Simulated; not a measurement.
# BAs: response to strain

Consider BAs in the zinc blende structure (space group F-43m, No. 216).

```xyz
2
Lattice="0.0000 2.3839 2.3839 2.3839 0.0000 2.3839 2.3839 2.3839 0.0000" Properties=species:S:1:pos:R:3 pbc="T T T"
B      0.0000     0.0000     0.0000
As     1.1920     1.1920     1.1920
```

Cartesian axes are those of the cell as printed.

Strains are applied to the cell and any free atomic positions relax; under biaxial strain the out-of-plane vector relaxes too.

Method: PBEsol (PAW; 420 eV plane waves; scalar-relativistic without spin-orbit coupling).

Notes on the quantities. energy relative to the base: free energy F.

```json
[
 {"change": "base", "energy relative to the base": "0 meV/atom", "gap character": "–", "volume per atom": "13.55 Å³"},
 {"change": "biaxial strain −2.50 %, plane normal [001], relaxed out of plane", "energy relative to the base": "…", "gap character": "indirect, Γ → k = (0.417, 0.417, 0) in the run's primitive reciprocal basis", "volume per atom": "…"},
 {"change": "biaxial strain −2.00 %, plane normal [001], relaxed out of plane", "energy relative to the base": "+11 meV/atom", "gap character": "indirect, Γ → Γ–X (78 % along)", "volume per atom": "13.15 Å³"},
 {"change": "biaxial strain −1.50 %, plane normal [001], relaxed out of plane", "energy relative to the base": "+6.1 meV/atom", "gap character": "indirect, Γ → Γ–X (78 % along)", "volume per atom": "13.25 Å³"},
 {"change": "biaxial strain +0.50 %, plane normal [001], relaxed out of plane", "energy relative to the base": "+0.7 meV/atom", "gap character": "indirect, Γ → Γ–M (82 % along)", "volume per atom": "13.65 Å³"},
 {"change": "biaxial strain +1.00 %, plane normal [001], relaxed out of plane", "energy relative to the base": "+2.6 meV/atom", "gap character": "indirect, Γ → Γ–M (82 % along)", "volume per atom": "13.75 Å³"},
 {"change": "biaxial strain +1.50 %, plane normal [001], relaxed out of plane", "energy relative to the base": "+5.8 meV/atom", "gap character": "indirect, Γ → Γ–M (82 % along)", "volume per atom": "13.85 Å³"},
 {"change": "biaxial strain +2.00 %, plane normal [001], relaxed out of plane", "energy relative to the base": "+10 meV/atom", "gap character": "indirect, Γ → Γ–M (78 % along)", "volume per atom": "13.95 Å³"},
 {"change": "biaxial strain +2.50 %, plane normal [001], relaxed out of plane", "energy relative to the base": "+16 meV/atom", "gap character": "indirect, Γ → Γ–M (78 % along)", "volume per atom": "14.05 Å³"},
 {"change": "biaxial strain +3.00 %, plane normal [001], relaxed out of plane", "energy relative to the base": "+22 meV/atom", "gap character": "indirect, Γ → k = (0, 0, 0.417) in the run's primitive reciprocal basis", "volume per atom": "14.15 Å³"}
]
```

Question: Fill in the withheld entries from the trend.

Answer: 
- biaxial strain −2.50 %, plane normal [001], relaxed out of plane, energy relative to the base: +17 meV/atom
- biaxial strain −2.50 %, plane normal [001], relaxed out of plane, volume per atom: 13.04 Å³

Whether these cells are dynamically stable was not tested. Labels are those of the standard path for the cell's own space group.
